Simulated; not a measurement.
Take Tl in the hcp (Mg type) structure (space group P6_3/mmc, No. 194; a = 3.458 Å, c = 5.523 Å) as the base. Axes: x lies along a and z along c of the hexagonal cell.

Method: PBEsol, PAW, 420 eV (without spin-orbit coupling).

The change: an isotropic linear strain of −1.46 %; the atoms relax in the strained cell.

Question: Predict the stress tensor and what it implies for the stiffness.

Answer: Stress of the strained cell less that of the base (GPa, compression positive):
```
    1.7     0.0     0.0
    0.0     1.7     0.0
    0.0     0.0     1.9
```

Then B = −ΔP/(ΔV/V₀) with ΔV/V₀ = -0.0432 gives secant stiffness values (nonlinear terms included at this strain): B (at held cell shape, above the free-shape value) ≈ 42 GPa.

As a check, the harmonic strain energy −½ V₀ Δσ:ε is 7.0 meV/atom; the computed energy rise is 6.0 meV/atom.

Stability against distortions was not tested.
